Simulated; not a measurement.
## A computed series for Lu: response to strain

Base system: Lu in the hcp (Mg type) structure (space group P6_3/mmc, No. 194; a = 3.4432 Å, c = 5.3669 Å; relaxed with 0.1 eV smearing).

Strains are applied to the cell and any free atomic positions relax.

All numbers come from PBEsol, scalar-relativistic without spin-orbit coupling.

Candidates:
(a) isotropic strain +1.00 %
(b) isotropic strain +3.00 %
(c) isotropic strain +2.50 %
(d) isotropic strain +0.50 %

Notes on the quantities. energy relative to the base: free energy F.

Q: Order them by energy relative to the base, highest first.

A: (b) isotropic strain +3.00 % (+32 meV/atom), (c) isotropic strain +2.50 % (+23 meV/atom), (a) isotropic strain +1.00 % (+3.7 meV/atom), (d) isotropic strain +0.50 % (+0.9 meV/atom)

No phonon test of stability was made.
